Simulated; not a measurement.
```yaml
crystal:
  lattice:
    - [4.38280, 0.00000, 0.00000]
    - [-2.19140, 3.79562, 0.00000]
    - [0.00000, 0.00000, 62.79657]
  atoms:
    - { symbol: Zn, position: [0.33333, 0.66667, 0.99727] }
    - { symbol: Se, position: [0.33333, 0.66667, 0.03699] }
    - { symbol: Zn, position: [0.66667, 0.33333, 0.04785] }
    - { symbol: Se, position: [0.66667, 0.33333, 0.08760] }
    - { symbol: Zn, position: [0.33333, 0.66667, 0.09852] }
    - { symbol: Se, position: [0.33333, 0.66667, 0.13826] }
    - { symbol: Zn, position: [0.66667, 0.33333, 0.14909] }
    - { symbol: Se, position: [0.66667, 0.33333, 0.18876] }
    - { symbol: Cd, position: [0.33333, 0.66667, 0.20291] }
    - { symbol: Se, position: [0.33333, 0.66667, 0.24566] }
    - { symbol: Cd, position: [0.66667, 0.33333, 0.25991] }
    - { symbol: Se, position: [0.66667, 0.33333, 0.30265] }
    - { symbol: Cd, position: [0.33333, 0.66667, 0.31686] }
    - { symbol: Se, position: [0.33333, 0.66667, 0.35960] }
    - { symbol: Cd, position: [0.66667, 0.33333, 0.37382] }
    - { symbol: Se, position: [0.66667, 0.33333, 0.41656] }
    - { symbol: Cd, position: [0.33333, 0.66667, 0.43078] }
    - { symbol: Se, position: [0.33333, 0.66667, 0.47352] }
    - { symbol: Cd, position: [0.66667, 0.33333, 0.48774] }
    - { symbol: Se, position: [0.66667, 0.33333, 0.53048] }
    - { symbol: Cd, position: [0.33333, 0.66667, 0.54470] }
    - { symbol: Se, position: [0.33333, 0.66667, 0.58744] }
    - { symbol: Cd, position: [0.66667, 0.33333, 0.60166] }
    - { symbol: Se, position: [0.66667, 0.33333, 0.64440] }
    - { symbol: Cd, position: [0.33333, 0.66667, 0.65863] }
    - { symbol: Se, position: [0.33333, 0.66667, 0.70137] }
    - { symbol: Cd, position: [0.66667, 0.33333, 0.71559] }
    - { symbol: Se, position: [0.66667, 0.33333, 0.75833] }
    - { symbol: Cd, position: [0.33333, 0.66667, 0.77254] }
    - { symbol: Se, position: [0.33333, 0.66667, 0.81528] }
    - { symbol: Cd, position: [0.66667, 0.33333, 0.82949] }
    - { symbol: Se, position: [0.66667, 0.33333, 0.87224] }
    - { symbol: Cd, position: [0.33333, 0.66667, 0.88644] }
    - { symbol: Se, position: [0.33333, 0.66667, 0.92920] }
    - { symbol: Cd, position: [0.66667, 0.33333, 0.94350] }
    - { symbol: Se, position: [0.66667, 0.33333, 0.98634] }
```

Levels used, each named beside its values: PBE (plane waves to 420 eV, PAW); HSE06 (plane waves to 420 eV, PAW). Geometries and values that name no level are of the first. No spin–orbit coupling; PBE gaps are too small against experiment. Its k-point mesh 6×6×1, Fermi–Dirac width 0.01 eV. HSE06 ran on meshes of its own (6×6×3); its edges and gaps are taken over the mesh and over extra points off it, mostly where PBE has its edges.

This cell holds two materials in layers. Name them, and give its gap and band alignment.

A (0001) superlattice of 4 layers of ZnSe and 14 of CdSe (both in the wurtzite type), in-plane lattice that of CdSe; the cell holds Zn4Se18Cd14 (ZnSe held in this type, which need not be the stable form). Offsets are the edge of CdSe less that of ZnSe.
```
Property                                                                                Result
-----------------------------------------------------------------------  ---------------------
strain of bulk ZnSe held on this lattice, in plane and along the normal  +8.28 %, then -4.21 %
PBE gap of the superlattice over the mesh and listed points off it                     0.44 eV
slope of the mean potential energy in ZnSe                                      -2.8 MV/cm × e
slope of the mean potential energy in CdSe                                      +0.7 MV/cm × e
valence offset, CdSe less ZnSe (PBE)                                                  +0.06 eV
valence offset, CdSe less ZnSe (HSE06 edges on the PBE line-up)                       +0.07 eV
```
